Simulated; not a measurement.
An input (r2SCAN/PAW, without spin-orbit coupling, earlier PAW set):

Input:
```yaml
crystal:
  lattice:
    - [-1.5173759061, 1.5173759061, 2.9956685322]
    - [1.5173759061, -1.5173759061, 2.9956685322]
    - [1.5173759061, 1.5173759061, -2.9956685322]
  atoms:
    - { symbol: W, position: [0, 0, 0] }
    - { symbol: C, position: [0.380491535, 0.380491535, 0] }
    - { symbol: C, position: [0.619508465, 0.619508465, 0] }
basis: { ecutwfc: 500, ecutrho_ratio: 4, xc_grid: 4, fft_grid_basis: typed }
kpoints: { mp_grid: { grid: [21, 21, 21] } }
hamiltonian:
  xc: r2scan
  dispersion: none
  pseudopotentials: { paw: { folder: ./paw }, kind: paw }
scf: { occupations: { method: fermi_dirac, width: 0.05 }, convergence: { dr2_threshold: 0.0000000003 } }
output: { forces: true, stress: true }
checkpoint: { write: state.ck, write_every: 1000 }
```

Problem. Which symmetry and how many k-points will the program report, and about how many plane waves at Γ?

Solution. Space group I4/mmm (ITA 139) with 16 operations, k-points 726 of 9261, and 711 plane waves at Γ.

Whether these cells are dynamically stable was not tested. All final runs are without spin polarisation. The cell was made from WSi2 by this change: Si → C; the result is a hypothetical phase, not in the database extracts checked. WC2 changed shape or symmetry markedly on relaxing and may have left the parent's structure type.
